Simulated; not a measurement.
A run: HfO2 with a change (biaxial strain −3.31 %, plane normal [001], relaxed out of plane); PBE (PAW, spin-orbit coupling left out), earlier PAW set.

Input:

Input:
```yaml
crystal:
  lattice:
    - [3.4855967297, 0, 0]
    - [0, 3.4855967297, 0]
    - [1.7427983648, -1.7427983648, 2.5912500655]
  atoms:
    - { symbol: Hf, position: [0, 0, 0] }
    - { symbol: O, position: [0.75, 0.75, 0.5] }
    - { symbol: O, position: [0.25, 0.25, 0.5] }
basis: { ecutwfc: 420, ecutrho_ratio: 4, xc_grid: 2, fft_grid_basis: typed }
kpoints: { mp_grid: { grid: [11, 11, 11] } }
hamiltonian:
  xc: pbe
  dispersion: none
  pseudopotentials: { paw: { folder: ./paw }, kind: paw }
scf: { occupations: { method: fermi_dirac, width: 0.05 } }
relax: { f_tol: 0.005, max_steps: 50, cell: { stress_tol: 0.01, fix: [a, b, gamma] } }
output: { forces: true, stress: true }
checkpoint: { write: state.ck, write_every: 1000 }
```

Output (explanatory and most iteration lines left out):

```
Relaxation: its limit of steps is 50 (relax.max_steps)
Pseudopotential: Hf, paw, valence charge 26
Pseudopotential: O, paw, valence charge 6
Crystal: 3 atoms, lattice volume = 31.482 Å³
Basis set: ecut = 420 eV, 609 PW (Γ), exchange–correlation on 48×48×48 points (8 copies of the dense FFT grid, shifted against one another)
Bands: 23, of which v1, the nominal top of the filled ones, is band 19 counted from 1 (18 counted from 0)
Symmetry: 16 space group operations
Space group: I4/mmm (ITA 139), of the structure as read, at distance tolerance 3.2e-5 Å
k-points: 126 of 1331
Functional: x = pbe(κ = 0.804, μ = 0.2195149727645171), c = pbe(β = 0.06672455060314922)
SCF iter   1: F=—  HF=-16862.629862 eV  |F-HF|=—  |Δ(HF+E_count)|=         —  Δρ=8.72e-2  dr2=1.80e0  ethr=3.10e-3  ⟨swp⟩=4.9  Hψ=10953  notcnv=0
SCF iter   2: F=—  HF=-16862.116977 eV  |F-HF|=—  |Δ(HF+E_count)|=   5.13e-1  Δρ=2.98e-2  dr2=1.48e-1  ethr=3.10e-3  ⟨swp⟩=2.3  Hψ=6849  notcnv=0
SCF 1 converged in 7 iterations: F = -16862.108923 eV  dr2 = 4.96e-8
relax step   1: F+E_penalty+E_count = -16862.10892281 eV  Δ(F+E_penalty+E_count) = +0.000e0 eV  max|allowed force component| = 1.561e-17 eV/Å  Δτ_max = 0.0000 Å  P = +14.035 GPa  Ω = 31.482 Å³  fix = [a, b, gamma]  reactions: a +22.103, b +22.103 GPa  (7 SCF iters, dr2 threshold 1.00e-7 eV, accepted)
[... steps on the carried basis left out ...]
relax step   6: F+E_penalty+E_count = -16862.10967367 eV  Δ(F+E_penalty+E_count) = -6.481e-6 eV  max|allowed force component| = 8.674e-18 eV/Å  Δτ_max = 0.0000 Å  P = +15.074 GPa  Ω = 31.374 Å³  energy of the carried Pulay correction = +6.273e-6 eV  fix = [a, b, gamma]  reactions: a +22.613, b +22.613 GPa  (3 SCF iters, dr2 threshold 3.35e-9 eV, accepted)
Crystal: 3 atoms, lattice volume = 31.374 Å³
SCF iter   1: F=—  HF=-16862.109712 eV  |F-HF|=—  |Δ(HF+E_count)|=         —  Δρ=5.28e-6  dr2=3.57e-9  ethr=2.37e-8  ⟨swp⟩=4.0  Hψ=21530  notcnv=0
SCF iter   2: F=—  HF=-16862.109668 eV  |F-HF|=—  |Δ(HF+E_count)|=   4.41e-5  Δρ=5.17e-6  dr2=4.47e-9  ethr=9.39e-12  ⟨swp⟩=3.4  Hψ=7940  notcnv=0
SCF 7 converged in 7 iterations: F = -16862.109668 eV  dr2 = 7.84e-13
SCF converged after 7 iterations
Free energy (F): -16862.109668 eV
Internal energy: -16862.109668 eV  (E = F + TS)
E sigma→0 (E₀):  -16862.109668 eV
Fermi energy:    17.490389 eV
--- Forces (eV/Å), atoms counted from 1 ---
  atom   1  Hf    -0.00000000     0.00000000     0.00000000
  atom   2  O     -0.00000000    -0.00000000     0.00000000
  atom   3  O      0.00000000     0.00000000     0.00000000
--- Stress (GPa, compression-positive) ---
       22.612563       0.000000       0.000000
        0.000000      22.612563      -0.000000
        0.000000      -0.000000      -0.004258
  P = ⅓ Tr σ = 15.0736 GPa (150.736 kbar)
--- Relaxed structure (5 steps of the walk, 5 accepted, 2 SCFs on fresh bases) ---
  cell:  # Å, volume = 31.3739 Å³
    - [3.4855967297, 1.6222747532622967e-22, 3.362841383038428e-11]
    - [1.6222888376791744e-22, 3.4855967297, -3.362841389468693e-11]
    - [1.742798364825086, -1.742798364825086, 2.5823474650367526]
  atoms:
    - { symbol: Hf, position: [1.0372213065777142e-35, -4.616593064443459e-36, -2.419412675827349e-38] }
    - { symbol: O, position: [0.75, 0.75, 0.4999999999999999] }
    - { symbol: O, position: [0.24999999999999994, 0.25, 0.4999999999999999] }
```

With Hf present, leaving out spin-orbit coupling can change the band edges. Stability against distortions was not tested. The cell was made from HfO2 in the fluorite structure (space group Fm-3m, No. 225) by this change: biaxial strain −3.31 %, plane normal [001], relaxed out of plane. This is not the structure that HfO2 has at room temperature and ambient pressure.
